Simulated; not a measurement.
Density of states of KNbO₃ (P4mm) above the conduction band minimum, PBEsol, rigid bands run with an electronic-structure code; cell volume 64.1 Å³.

(energy from edge (eV), 10⁻³ states/eV/cell): (0.006, 28.3); (0.031, 66.3); (0.056, 95.3); (0.081, 126); (0.106, 175); (0.131, 191); (0.156, 194); (0.181, 197); (0.206, 201); (0.231, 206); (0.256, 210); (0.281, 213); (0.319, 219); (0.344, 222); (0.369, 226); (0.394, 232); (0.419, 234); (0.444, 240); (0.469, 244); (0.494, 247); (0.519, 256); (0.544, 263); (0.569, 267); (0.594, 280)

Task: What effective density of states at 300 K does this give (∫ g(E) exp(−E/k_BT) dE, both spins, divided by the cell's size)?

Result: 2.3e19 cm⁻³, a density-of-states mass of 0.94 mₑ, valleys and band degeneracy included.

Spin-orbit coupling is left out. Geometry: cell and atoms relaxed with PBEsol.
